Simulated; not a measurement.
# What pressure 22.5 GPa does to ZrO2

Base system: ZrO₂ (space group P4_2/nmc, No. 137; a = 3.6208 Å, c = 5.2843 Å).

Perturbation: cell and atoms relaxed at a pressure of 22.5 GPa.

All numbers come from plane-wave PAW DFT at the PBE level (unnamed code 420 eV), spin-orbit coupling left out, earlier PAW set. Γ-centred 9×9×6 mesh, Fermi–Dirac width 0.05 eV.

```json
[
 {"quantity": "volume per atom", "base": "11.55 Å³", "changed": "10.39 Å³", "shift": "-1.16 Å³"},
 {"quantity": "density", "base": "5.91 g/cm³", "changed": "6.56 g/cm³", "shift": "+0.658 g/cm³"},
 {"quantity": "c/a ratio", "base": "1.459", "changed": "1.427", "shift": "-0.0328"},
 {"quantity": "shortest interatomic distance", "base": "207.7 pm", "changed": "207.3 pm", "shift": "-0.4 pm"},
 {"quantity": "enthalpy H = E + PV relative to the base's energy", "base": "–", "changed": "+1.53 eV/atom", "shift": "–"},
 {"quantity": "band gap", "base": "4.04 eV", "changed": "4.02 eV", "shift": "-0.027 eV"},
 {"quantity": "gap character", "base": "indirect, k = (0.222, 0.222, 0) in the run's primitive reciprocal basis → Γ", "changed": "indirect, k = (0.5, 0.5, 0.429) on the line M–A → Γ", "shift": "–"},
 {"quantity": "smallest direct gap", "base": "4.14 eV", "changed": "4.22 eV", "shift": "+0.074 eV"},
 {"quantity": "width of the top valence band", "base": "0.87 eV", "changed": "1.16 eV", "shift": "+0.29 eV"},
 {"quantity": "electron mass", "base": "2.3 mₑ along c, 0.61 mₑ across (at Γ)", "changed": "2.0 mₑ along c, 0.56 mₑ across (at Γ)", "shift": "–"}
]
```

Load acts through the strain it causes; cell and atoms are relaxed under it. Masses are band curvatures over ±0.01 Å⁻¹ around the edge. Stability against distortions was not tested. No other phases were tried under pressure. This is not the structure that ZrO2 has at room temperature and ambient pressure.
